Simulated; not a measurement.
System: BiTeBr (P3m1, No. 156, 3 atoms in the cell; start mp-33723). Method: PBE0 (PAW).

Numerical settings: plane-wave cutoff 460 eV, 9×9×4 k mesh (along the axes of the cell as run), Fermi–Dirac smearing 0.01 eV, scalar-relativistic PAW data made under PBE.

Cell (relaxed with PBE-D3(BJ)):

```yaml
crystal:
  lattice:
    - [4.27488, 0.00000, 0.00000]
    - [-2.13744, 3.70216, 0.00000]
    - [0.00000, 0.00000, 6.48604]
  atoms:
    - { symbol: Bi, position: [0.00000, 0.00000, 0.00693] }
    - { symbol: Te, position: [0.33333, 0.66667, 0.27694] }
    - { symbol: Br, position: [0.66667, 0.33333, 0.71613] }
```

Q: Estimate the band gap and Γ–Γ gap that the calculation returns.

A: 
* **band gap**: 2.19 eV
* **Γ–Γ gap**: 3.65 eV

Note: cell and atoms aren't relaxed at this level (largest force component 0.34 eV/Å, pressure 0.4 GPa).

Spin–orbit coupling is not included; with these elements it can move the gap by several tenths of an eV or more.

The computed numbers hold no vibrational or temperature effects.

Computing time: roughly 13 core-minutes.

A start named mp-… is a Materials Project structure, which need not be a measured phase.
